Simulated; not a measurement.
**What biaxial strain +2.93 %, plane normal [001], relaxed out of plane does to TaTlO3**

The reference is TaTlO₃ in the cubic perovskite structure (space group Pm-3m, No. 221; a = 4.0336 Å; a cell from a computed database, its experimental status unchecked). Axes: x, y, z lie along the cube axes.

Perturbation: biaxial strain +2.93 %, plane normal [001], relaxed out of plane (Cartesian); in-plane vectors clamped, the third vector and the atoms free.

Calculations: PBEsol, scalar-relativistic without spin-orbit coupling. Γ-centred 8×8×8 mesh, Fermi–Dirac width 0.05 eV.

- Space group: P4/mmm (No. 123) (base Pm-3m (No. 221))
- Shortest interatomic distance: 1.989 Å (base 2.017 Å)
- Energy relative to the base (free energy F): +29 meV/atom
- Pressure (mean of the normal stresses, compression positive): -7.56 GPa (base -0.01 GPa)
- Band gap: 0.49 eV (base 0.61 eV)
- Gap character: direct at Z
- Hole mass: 0.21 mₑ along k, 0.91 mₑ across (at Z) (base 0.22 mₑ along k, 1.0 mₑ across (at X))
- Valley order (the lowest conduction-band minima on the path, energy above the VBM, named in the base's zone): X along [001] 0.49 eV; X along [010] 0.50 eV (base X along ⟨100⟩ 0.61 eV)
- Out-of-plane strain: -1.39 %
- Ratio −ε⊥/ε∥: 0.48

Spin-orbit coupling, missing from the scalar runs, can matter with Ta and Tl. Effective masses come from finite differences of ±0.01 Å⁻¹. Along k means along the line from Γ to the band edge. Whether these cells are dynamically stable was not tested. Many cubic perovskites are stable only at high temperature; tilts and polar distortions were not tested. Labels are those of the standard path for the cell's own space group.
